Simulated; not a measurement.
B on the Si site in alpha quartz: one set of geometries, relaxed with PBE, evaluated (PAW, plane waves to 420 eV, 500 eV under r2SCAN) with PBE, r2SCAN.

Set-up: 72-site cell; 2×2×2 Γ-centred k-points; start: the Si site; charged states image-corrected; finite-size errors of tenths of an eV; flagged in the runs: a doubtful potential alignment, a host whose relaxation on this sampling wasn't shown to rest, a strain field that reaches the edge of the cell.

```csv
quantity,PBE,r2SCAN
host gap (eV),5.68,6.32
ε(0/−1) above the VBM (eV),0.99,1.12
"neutral formation energy against alpha boron, silicon (eV)",4.25,4.90
largest moment on one atom at charge 0 (μB),0.17,0.20
```

PBE narrows the gap by 0.64 eV against r2SCAN, the highest level run, and puts the (0/−1) level 0.13 eV lower above the valence-band maximum. In both, the hole of the neutral state is spread over several atoms, as the small largest moment shows. Semilocal functionals tend to spread such holes too far, where acceptors on the Si site of quartz can trap them on one oxygen. No such localised state was found here, so the level may lie deeper than either functional gives.

The program is an electronic-structure code.
